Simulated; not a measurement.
Start of a relaxation of a free zigzag chain of Sn atoms:

```yaml
crystal:
  lattice:
    - [13.00000, 0.00000, 0.00000]
    - [0.00000, 11.00000, 0.00000]
    - [0.00000, 0.00000, 4.76000]
  atoms:
    - { symbol: Sn, position: [0.44077, 0.50000, 0.00000] }
    - { symbol: Sn, position: [0.55923, 0.50000, 0.50000] }
```

All values below come from PBE (plane waves to 420 eV, PAW). Mesh 1×1×64. No spin polarisation, so a magnetic state wasn't tested. Isolated but for its images some 11 Å away. A hypothetical model. Values not marked SOC lack spin–orbit coupling. Fermi–Dirac width 0.02 eV. Atoms and the period are free.

Question: What does it relax into, and how much energy is released?

Answer: The free energy falls by 0.032 eV a period.

```yaml
crystal:
  lattice:
    - [13.00000, 0.00000, 0.00000]
    - [0.00000, 11.00000, 0.00000]
    - [0.00000, 0.00000, 4.63520]
  atoms:
    - { symbol: Sn, position: [0.44259, 0.50000, 0.00000] }
    - { symbol: Sn, position: [0.55741, 0.50000, 0.50000] }
```
